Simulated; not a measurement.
An input (PBEsol (plane waves to 420 eV, PAW, no SOC)):

Input:
```yaml
crystal:
  lattice:
    - [1.8870953295, 1.0895149965, 6.2727954653]
    - [-1.8870953295, 1.0895149965, 6.2727954653]
    - [0, -2.179029993, 6.2727954653]
  atoms:
    - { symbol: Y, position: [0.7412602816, 0.7412602816, 0.7412602816] }
    - { symbol: Y, position: [0.2587397184, 0.2587397184, 0.2587397184] }
    - { symbol: O, position: [0.6215257756, 0.6215257756, 0.6215257756] }
    - { symbol: O, position: [0.3784742244, 0.3784742244, 0.3784742244] }
    - { symbol: F, position: [0.1301510534, 0.1301510534, 0.1301510534] }
    - { symbol: F, position: [0.8698489466, 0.8698489466, 0.8698489466] }
basis: { ecutwfc: 420, ecutrho_ratio: 4, xc_grid: 2, fft_grid_basis: typed }
kpoints: { mp_grid: { grid: [10, 10, 10] } }
hamiltonian:
  xc: pbesol
  dispersion: none
  pseudopotentials: { kind: paw }
scf: { occupations: { method: fermi_dirac, width: 0.05 }, convergence: { dr2_threshold: 0.0000000006 } }
output: { forces: true, stress: true }
```

Q: Which symmetry and how many k-points will the program report, and about how many plane waves at Γ?

A: Space group R-3m (ITA 166) with 12 operations, k-points 116 of 1000, and 1497 plane waves at Γ.

No phonon test of stability was made. The cell is YOF (space group R-3m, No. 166).
